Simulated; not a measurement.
The reference is a 12-atom supercell of Mg₂Si (space group Fm-3m, No. 225; a = 6.3397 Å) at its relaxed geometry.

Calculations: r2SCAN (PAW; 500 eV plane waves; no spin-orbit coupling), earlier PAW set.

For the base:

- Pressure: 0.0 GPa

The change: a neutral H interstitial (started 2.75 Å from the nearest host atom), atoms relaxed at fixed cell, starting from a slightly rattled geometry.

### Question
Estimate the effect on the final site of the added atom.

### Answer
The final site of the added atom is 1 Si at 1.66 Å and 4 Mg at 2.27 Å (square pyramidal).

### Question
Estimate the effect on the pressure.

### Answer
The pressure goes from zero to 0.4 GPa.

### Question
What happens to the largest displacement of a host atom from its site in the perfect cell?

### Answer
The largest displacement of a host atom from its site in the perfect cell comes out as 0.06 Å.

The magnetic state is the one reached from the starting moments; the real material's order can differ, and small cells can't hold many antiferromagnetic ones. In so small a cell the defect repeats every few ångströms: this is an ordered compound, not a dilute defect. The mesh was chosen for an insulator and is coarse for the gapless case. Seeded moments were not kept for H interstitial (started 2.75 Å from the nearest host atom). The defect cell is spin-polarised and ends with 0.0 μB.
